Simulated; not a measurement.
Given:

```
ScF3
1.0
    3.93161     0.00000     0.00000
    0.00000     3.93161     0.00000
    0.00000     0.00000     3.93161
Sc F
1 3
Direct
  0.00000   0.00000   0.00000
  0.00000   0.00000   0.50000
  0.50000   0.00000   0.00000
  0.00000   0.50000   0.00000
```

No spin polarisation.

All numbers come from PBEsol, no SOC. Γ-centred 8×8×8 mesh, Fermi–Dirac width 0.05 eV.

Task: Estimate the smallest direct gap.

Result: 7.14 eV.

Task: What gap character does the calculation give?

Result: Indirect, from a point near R on the R–M line → Γ.

Load acts through the strain it causes; cell and atoms are relaxed under it. The cell stayed cubic in the relaxation; stability against distortions was not tested. Competing high-pressure phases were not computed. All final runs are without spin polarisation. The cell was made from ScF$_{3}$ in the ReO3 type structure (space group Pm-3m, No. 221) by this change: pressure 7.5 GPa.
